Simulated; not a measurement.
Levels about the gap of amorphous alumina (Al₂₄O₃₆) (60 atoms in a cell of 654 Å³, 3.11 g/cm³; zone centre alone, so wide bands show as single levels with stretches between that a denser mesh fills), at the geometry that PBE relaxed, where it gives 0.1 GPa on a denser mesh. The participation number counts the atoms over which a state spreads; weights are charges in smoothed Voronoi cells. The levels come from a single point, so bond lengths are those of that geometry. Method of the levels: PBE, scalar-relativistic without spin-orbit coupling. Sampling: the zone centre alone; Fermi-Dirac width 0.02 eV; no spin polarisation. At PBE the levels at the filled edge of the gap are localised (band-tail or defect states), and the nearest spread-out levels lie 3.8 eV apart at the zone centre.

The cell was made by melting and quenching with the CHGNet potential and then relaxed with DFT. O atoms were pushed apart under 1.9 Å during the dynamics, to hinder bonds among them. The hot cell started wider than the set density and was brought back towards it in steps. It is the lowest in DFT energy of 2 quenches. It is a model cell: composition and starting density were chosen by hand, and all elements were melted together. No dispersion term was used. A short ab initio anneal came between quench and relaxation. Its density started from a set value of 2.97 and ended at 3.11 g/cm³. The quench (nominally 280 K/ps over its main leg) was far faster than any real one, so the model tends to hold more defects than a real film. Values belong to this one cell and scatter from quench to quench. The volume was free in the relaxation, at fixed shape. Stress components on the final sampling reach 1.7 GPa.

| E - E(highest filled), eV | filling | participation number | largest on | weight O | weight Al |
|---|---|---|---|---|---|
| -0.53 | filled | 13.0 | O, 3 neighbours | 0.95 | 0.05 |
| -0.45 | filled | 14.0 | O, 3 neighbours | 0.95 | 0.05 |
| -0.43 | filled | 9.7 | O, 2 neighbours | 0.94 | 0.06 |
| -0.38 | filled | 13.8 | O, 3 neighbours | 0.95 | 0.05 |
| -0.36 | filled | 13.5 | O, 3 neighbours | 0.95 | 0.05 |
| -0.14 | filled | 6.3 | O, 3 neighbours | 0.95 | 0.05 |
| 0.00 | filled | 5.5 | O, 2 neighbours | 0.95 | 0.05 |
| 3.44 | empty | 53.7 | Al, 5 neighbours | 0.58 | 0.42 |
| 5.77 | empty | 28.0 | Al, 4 neighbours | 0.59 | 0.41 |
| 5.89 | empty | 21.8 | Al, 4 neighbours | 0.57 | 0.43 |
| 5.94 | empty | 27.0 | Al, 4 neighbours | 0.57 | 0.43 |
| 6.18 | empty | 34.9 | Al, 5 neighbours | 0.59 | 0.41 |

Most localised among these is the filled level at +0.00 eV, on a O atom, which has 2 neighbours (Al 1.72 Å, Al 1.73 Å).
